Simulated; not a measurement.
Input for (V,Ta)N alloy cell Ta3VN4 (rock salt start):

Input:
```yaml
crystal:
  lattice:
    - [0.000000003, 4.352334486, 4.352334344]
    - [4.351602012, -0.000176934, 4.352511282]
    - [4.351602014, 4.352511426, -0.000176936]
  atoms:
    - { symbol: Ta, position: [0.00000004, 0.000000087, -0.000000073] }
    - { symbol: V, position: [0.000000046, 0.000000052, 0.499999994] }
    - { symbol: V, position: [-0.000000966, 0.499999128, 0.000000919] }
    - { symbol: Ta, position: [-0.000000087, 0.499999885, 0.500000114] }
    - { symbol: Ta, position: [0.499999935, -0.000000114, 0.000000101] }
    - { symbol: Ta, position: [0.499999055, -0.000000885, 0.500000953] }
    - { symbol: Ta, position: [0.500000107, 0.500000123, -0.000000065] }
    - { symbol: Ta, position: [0.500000049, 0.500000059, 0.499999925] }
    - { symbol: N, position: [0.238737756, 0.250000295, 0.249999658] }
    - { symbol: N, position: [0.245480264, 0.254520472, 0.754519695] }
    - { symbol: N, position: [0.245479829, 0.754520029, 0.254520115] }
    - { symbol: N, position: [0.238737366, 0.749999859, 0.750000066] }
    - { symbol: N, position: [0.761262735, 0.249999927, 0.249999998] }
    - { symbol: N, position: [0.754519952, 0.245479867, 0.745479989] }
    - { symbol: N, position: [0.75452037, 0.745480224, 0.245479617] }
    - { symbol: N, position: [0.761263548, 0.750000993, 0.749998992] }
basis:
  ecutwfc: 420
  ecutrho_ratio: 4
  xc_grid: 2
kpoints:
  mp_grid: { grid: [5, 5, 5] }
hamiltonian:
  xc: pbe
  dispersion: none
  pseudopotentials: { kind: paw }
scf:
  n_extra_bands: 25
  occupations: { method: fermi_dirac, width: 0.05 }
output:
  forces: true
  stress: true
relax:
  f_tol: 0.03
  max_steps: 90
  cell: { stress_tol: 0.15 }
```

Calculation: PBE (plane waves to 420 eV, PAW). Scalar-relativistic, without spin–orbit coupling; the runs are not spin-polarised. Its k-point mesh 5×5×5, Fermi–Dirac width 0.05 eV.

Problem. Write the closing report of this run, without the band table and long remarks, to eight decimals at most.

Solution. 
```
SCF converged after 7 iterations
Free energy (F): -68504.428926 eV
Harris-Foulkes:  -68504.428926 eV  (|F-HF|=1.46e-11)
Internal energy: -68504.348126 eV  (E = F + TS)
E sigma→0 (E₀):  -68504.388526 eV
Entropy (-TS):   -0.080800 eV (-5.050 meV/atom)
Fermi energy:    20.622547 eV
--- Per-component energies (eV) ---
  E_band       = -502.024789
  E_kinetic    = 3938.836970
  E_local      = -5575.482121  (includes V_loc(G=0)·N_el)
  E_nonlocal   = 360.013766
  E_hartree    = 2092.511203
  E_xc         = -2062.170350
  E_vxc        = -2180.008570  (∫ρ·V_xc dr)
  E_paw        = -53626.271239  (= ΣΔE_a)
  E_vpaw       = -1230.409552  (= ΣTr[D̂ρ^β])
  E_aug_tail   = 0.002314  (compensation charges beyond the density's cutoff)
  E_ewald      = -13631.788668
  E_smearing   = -0.080800  (= −TS)
  E_closure    = 0.000000  (closes the sum)
  Σ components = -68504.428926   (vs F -68504.428926, Δ=0.00e0)
--- Forces (eV/Å), atoms counted from 1 ---
  atom   1  Ta    0.00000000    0.00000000     0.00000000
  atom   2  V      0.00000000    0.00000000    0.00000000
  atom   3  V      0.00000000     0.00000000    0.00000000
  atom   4  Ta     0.00000000     0.00000000     0.00000000
  atom   5  Ta    0.00000000     0.00000000     0.00000000
  atom   6  Ta     0.00000000     0.00000000     0.00000000
  atom   7  Ta     0.00000000     0.00000000     0.00000000
  atom   8  Ta     0.00000000    0.00000000    0.00000000
  atom   9  N     0.00000000     0.00021068     0.00021068
  atom  10  N      0.00042949     0.00000000     0.00000000
  atom  11  N      0.00042949     0.00000000     0.00000000
  atom  12  N     0.00000000     0.00021068     0.00021068
  atom  13  N      0.00000000    -0.00021068    -0.00021068
  atom  14  N     -0.00042949    0.00000000    0.00000000
  atom  15  N     -0.00042949    0.00000000    0.00000000
  atom  16  N      0.00000000    -0.00021068    -0.00021068
  max |Σ_I F_I| component: 8.67e-19 eV/Å
--- Stress (GPa, compression-positive) ---
       -0.007742      0.000000      0.000000
       0.000000       0.031930      -0.004956
       0.000000      -0.004956       0.031930
  P = ⅓ Tr σ = 0.0187 GPa (0.187 kbar)
--- Relaxed structure (4 steps of the walk, 4 accepted, 1 SCFs on fresh bases) ---
  F+E_penalty+E_count = -68504.42892554 eV   max|allowed force component| = 4.295e-4 eV/Å   (the final SCF, on the basis selected at the relaxed cell)
  cell:  # Å, volume = 165.2931 Å³
    - [0.0, 4.35314289, 4.35314289]
    - [4.34819692, -0.00657306, 4.35971595]
    - [4.34819692, 4.35971595, -0.00657306]
  atoms:
    - { symbol: Ta, position: [0.0, 0.0, 0.0] }
    - { symbol: V, position: [0.0, 0.0, 0.5] }
    - { symbol: V, position: [0.0, 0.5, 0.0] }
    - { symbol: Ta, position: [0.0, 0.50000000, 0.50000000] }
    - { symbol: Ta, position: [0.5, 0.0, 0.0] }
    - { symbol: Ta, position: [0.5, 0.0, 0.50000000] }
    - { symbol: Ta, position: [0.5, 0.50000000, 0.0] }
    - { symbol: Ta, position: [0.50000000, 0.50000000, 0.50000000] }
    - { symbol: N, position: [0.24218421, 0.25, 0.25] }
    - { symbol: N, position: [0.24542495, 0.25457505, 0.75457505] }
    - { symbol: N, position: [0.24542495, 0.75457505, 0.25457505] }
    - { symbol: N, position: [0.24218421, 0.75000000, 0.75000000] }
    - { symbol: N, position: [0.75781579, 0.25000000, 0.25] }
    - { symbol: N, position: [0.75457505, 0.24542495, 0.74542495] }
    - { symbol: N, position: [0.75457505, 0.74542495, 0.24542495] }
    - { symbol: N, position: [0.75781579, 0.75000000, 0.75] }
```

Cost: about 90 core-seconds (a rough figure).
